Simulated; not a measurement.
# What holes 5.0×10^21 cm⁻³ does to MoSe2

The reference is MoSe2 (space group P6_3/mmc, No. 194; a = 3.305 Å, c = 13.091 Å; layered, stacked along the Cartesian z axis).

Perturbation: 0.619 holes added to each cell, a density of 5.0×10^21 cm⁻³, with a uniform compensating background at fixed cell and a 300 K Fermi–Dirac width.

Calculations: r2SCAN+rVV10, no SOC, earlier PAW set. Γ-centred 16×16×4 mesh, Fermi–Dirac width 0.0259 eV.

```tsv
quantity	base	changed	shift
gap between the host's bands	0.99 eV	1.01 eV	+0.025 eV
gap character	indirect, Γ → k = (0.188, 0.188, 0) in the run's primitive reciprocal basis	indirect, Γ → k = (0.188, 0.188, 0) in the run's primitive reciprocal basis	–
Fermi level relative to the doped band's edge (positive inside the band; to 0.05 eV)	–	+0.65 eV	–
```

Carriers are added with a uniform compensating background; total energy and stress of such cells depend on the potential's zero and are not compared; many-body gap narrowing is missing at this level. Gaps are Kohn–Sham eigenvalue differences; semilocal functionals usually give less than the measured gap. No phonon test of stability was made.
